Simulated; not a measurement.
Some atoms of an NVE trajectory of WSe2 (2H layers), cell W32Se64, with the crystal as the starting point [in the run: it stayed crystalline; mean temperature 879 K (target 880 K); density 9.22 g/cm³, volume +2 % from the start crystal's]; time step 3.0 fs, velocity Verlet. Computed with PBE + D3(BJ), large-core Se (plane waves, PAW). On the run's last frame a denser k-mesh moved the forces by 0.036 eV/Å rms, the static pressure by -0.39 GPa and the free energy by -20 meV/atom, which is about how far such values are converged.

```json
[
 {"atom": "Se8", "mass (u)": "78.971", "x y z (Å)": "-0.14961 3.67874 1.53016", "v (Å/fs)": "0.002652 -0.001800 0.000682", "F (eV/Å)": "0.3874 1.3515 1.6801"},
 {"atom": "Se18", "mass (u)": "78.971", "x y z (Å)": "1.39471 10.74200 11.50425", "v (Å/fs)": "-0.003029 -0.001620 0.001679", "F (eV/Å)": "1.0328 -1.4672 0.1820"},
 {"atom": "W21", "mass (u)": "183.840", "x y z (Å)": "1.56761 6.57051 9.82516", "v (Å/fs)": "-0.000221 -0.000544 -0.002279", "F (eV/Å)": "1.1895 2.0760 0.6493"},
 {"atom": "W34", "mass (u)": "183.840", "x y z (Å)": "3.12143 2.07896 3.41054", "v (Å/fs)": "0.003131 -0.001862 -0.001428", "F (eV/Å)": "2.5135 -1.8245 -1.6561"},
 {"atom": "Se40", "mass (u)": "78.971", "x y z (Å)": "4.88269 6.92911 1.40621", "v (Å/fs)": "-0.003112 -0.001497 0.000064", "F (eV/Å)": "-0.4360 -1.0752 2.0325"},
 {"atom": "Se49", "mass (u)": "78.971", "x y z (Å)": "8.20391 0.88273 4.77810", "v (Å/fs)": "0.003749 0.001114 0.003184", "F (eV/Å)": "-0.6790 1.6183 2.0422"}
]
```

Task: Give their positions one step later.

Result: x' = x + vΔt + FΔt²/(2m), with 1 eV/(Å·u) = 0.0096485 Å/fs².
| atom | x' y' z' (Å) |
|---|---|
| Se8 | -0.14144 3.67408 1.53314 |
| Se18 | 1.38619 10.73633 11.50939 |
| W21 | 1.56723 6.56937 9.81848 |
| W34 | 3.13142 2.07294 3.40587 |
| Se40 | 4.87311 6.92403 1.40752 |
| Se49 | 8.21478 0.88696 4.78878 |
